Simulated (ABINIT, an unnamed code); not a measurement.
An ABINIT input for a self-consistent single point of Hg3Ge (P6_3/mmc, 8 atoms in the cell) (DFT, PBEsol, plane waves, PAW (JTH v2.0 PBE PAW, files made for PBE)):

```
# Hg3Ge, JTH v2.0 PBE PAW
pp_dirpath "./"
pseudos "Ge.GGA_PBE-JTH.xml, Hg.GGA_PBE-JTH.xml"
acell 3*1.0
rprim
        12.2273975904   -0.0000000673    0.0000000000
        -6.1136987369   10.5892369691    0.0000000000
         0.0000000000    0.0000000000    9.9158465102
natom 8
ntypat 2
znucl 32 80
typat 1 1 2 2 2 2 2 2
xcart
         6.1136988146    3.5297456115    2.4789616275
         0.0000000389    7.0594912903    7.4368848826
         3.0930425043    1.7857688998    7.4368848826
         3.0206563492    8.8034680020    2.4789616275
         0.0000000197    3.5715378336    2.4789616275
         6.1136988338    7.0176990682    7.4368848826
         9.1343551057    1.7857688665    7.4368848826
        -3.0206562523    8.8034680353    2.4789616275
ecut 21
pawecutdg 42
pawxcdev 0
ixc -116133
occopt 7
tsmear 0.00367493
nband 63
kptopt 1
ngkpt 3 3 4
nshiftk 1
shiftk 0 0 0
nstep 50
tolvrs 1.0e-10
prtwf 0
prtden 0
enunit 2
```

**Question.** Give the unnamed-code input for the same structure, mesh, smearing and functional.

**Answer.** This is the input that was run; spellings and numerical settings could be chosen otherwise.

Unnamed-code input:
```yaml
# Hg3Ge
crystal:
  lattice:
    - [6.470460, 0.000000, 0.000000]
    - [-3.235230, 5.603583, 0.000000]
    - [0.000000, 0.000000, 5.247240]
  atoms:
    - { symbol: Ge, position: [0.666667, 0.333333, 0.250000] }
    - { symbol: Ge, position: [0.333333, 0.666667, 0.750000] }
    - { symbol: Hg, position: [0.337280, 0.168640, 0.750000] }
    - { symbol: Hg, position: [0.662720, 0.831360, 0.250000] }
    - { symbol: Hg, position: [0.168640, 0.337280, 0.250000] }
    - { symbol: Hg, position: [0.831360, 0.662720, 0.750000] }
    - { symbol: Hg, position: [0.831360, 0.168640, 0.750000] }
    - { symbol: Hg, position: [0.168640, 0.831360, 0.250000] }
kpoints:
  mp_grid: { grid: [3, 3, 4] }
hamiltonian:
  xc: pbesol
  pseudopotentials: { paw: { folder: ./paw }, kind: paw }
scf:
  occupations: { method: gaussian, width: 0.1 }
output:
  forces: true
  eigenvalues: true
  stress: true
```

Basis settings and potentials, where a program has them, do not carry over. This input uses DFT, PBEsol, plane waves, PAW files made with PBE.

The starting cell comes from a database of computed structures (which also holds hypothetical and non-ambient phases and stackings), without a prior relaxation at this level.
